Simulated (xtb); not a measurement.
xtb 6.7.1, GFN2-xTB: CC1(C)c2ccsc2-c2sc(-c3ccc4c(c3)oc3cc(-c5c6ccccc6cc6ccccc56)ccc34)cc21, 64 atoms. The geometry is a generated start, not checked to be a minimum at this level.

| Quantity | Value |
|---|---|
| run flags | --grad |
| method | GFN2-xTB |
| --acc | 1 (default) |
| --etemp (K) | 300 (default) |
| basis functions | 196 |
| valence electrons | 190 |

One run each on 1 thread. Values of broydamp tried: 0.02, 0.05, 0.1, 0.2, 0.4 (default), 0.6, 0.8, 1.

**Question.** How does the count of SCC iterations change with broydamp, and where is it least?

**Answer.** Fewest SCC iterations, within one of each other: 0.2 with 13, 0.4 (default) with 12, 0.6 with 13. The count rises to 19 at 0.02. All converge to one solution.

| broydamp | SCC iterations | end |
|---|---|---|
| 0.02 | 19 | same solution |
| 0.05 | 16 | same solution |
| 0.1 | 15 | same solution |
| 0.2 | 13 | same solution |
| 0.4 (default) | 12 | same solution |
| 0.6 | 13 | same solution |
| 0.8 | 14 | same solution |
| 1 | 15 | same solution |
